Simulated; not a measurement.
A computed series for Rh2Ge: response to strain

The reference is Rh2Ge (space group Pnma, No. 62; a = 5.515 Å, b = 4.052 Å, c = 7.653 Å). Axes: x, y, z lie along a, b, c of the conventional cell.

Strains are applied to the cell and any free atomic positions relax; under biaxial strain the out-of-plane vector relaxes too; under stress the whole cell relaxes.

Computed with PBE (plane waves to 420 eV, PAW, scalar-relativistic without spin-orbit coupling), earlier PAW set.

Notes on the quantities. pressure: mean of the normal stresses, compression positive.

| variant | pressure | volume per atom | space group |
|---|---|---|---|
| base | 0.0 GPa | 14.25 Å³ | Pnma (No. 62) |
| biaxial strain −1.28 %, plane normal [001], relaxed out of plane | 2.2 GPa | 14.10 Å³ | Pnma (No. 62) |
| biaxial strain −1.04 %, plane normal [001], relaxed out of plane | 1.7 GPa | 14.13 Å³ | Pnma (No. 62) |
| uniaxial strain ε_yy = −3.11 % | 7.5 GPa | 13.81 Å³ | Pnma (No. 62) |
| uniaxial strain ε_zz = +5.96 % | -10.1 GPa | 15.10 Å³ | Pnma (No. 62) |
| tensor shear ε_xy = −2.20 % | 0.4 GPa | 14.25 Å³ | P2_1/c (No. 14) |
| tensor shear ε_xy = −3.47 % | 1.0 GPa | 14.24 Å³ | P2_1/c (No. 14) |
| uniaxial stress, 1 GPa tension along z | – | 14.27 Å³ | Pnma (No. 62) |

Stability under load was not tested beyond the relaxation. The final runs are not spin-polarised.

The program is a first-principles code.
